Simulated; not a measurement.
Consider MgSe in the rock salt structure (space group Fm-3m, No. 225; a = 5.508 Å). Axes: x, y, z lie along the cube axes.

Level of theory: DFT with PBE, PAW potentials and a 420 eV plane-wave cutoff, no spin-orbit coupling.

Base values:

Smallest direct gap: 2.40 eV
Band gap: 1.77 eV

Modification: a pure shear with ε_xy = ε_yx = 0.0114; the atoms relax in the strained cell.

Q: What does the calculation give for the stress, smallest direct gap and band gap after the change?

A: The stress (xx, yy, zz, yz, xz, xy; compression positive) comes out as (0.03, 0.03, -0.01, 0.00, 0.00, -0.97) GPa; the smallest direct gap falls by 0.11 eV, from 2.40 eV to 2.29 eV; the band gap falls by 0.12 eV (1.77 eV → 1.65 eV).

Whether these cells are dynamically stable was not tested.
